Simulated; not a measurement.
## What pressure 4.2 GPa does to MgTe

The parent structure is MgTe in the wurtzite structure (space group P6_3mc, No. 186; a = 4.577 Å, c = 7.456 Å).

Now apply this change: cell and atoms relaxed at a pressure of 4.2 GPa.

Level of theory: r2SCAN, scalar-relativistic without spin-orbit coupling. k-mesh 8×8×5 (Γ-centred); smearing 0.05 eV (Fermi–Dirac).

The volume per atom decreases by 2.997 Å³ to 30.82 Å³ and the density rises by 0.36 g/cm³ (3.73 g/cm³ → 4.09 g/cm³). The lattice parameter a falls by 0.2644 bohr (8.649 bohr → 8.384 bohr) and the shortest interatomic distance shrinks by 0.1609 bohr (5.289 bohr → 5.129 bohr). The enthalpy H = E + PV relative to the base's energy amounts to +0.84 eV/atom and the band gap goes up by 0.43 eV to 3.59 eV (an upper bound: an edge found on the path is not a true extremum; the base alone).

With Te present, leaving out spin-orbit coupling can change the band edges. Load acts through the strain it causes; cell and atoms are relaxed under it. Stability against distortions was not tested. Tetrahedral semiconductors of this kind turn to denser phases somewhere between about 1 and 50 GPa; those were not computed, so compressed cells here can lie past the real transition.
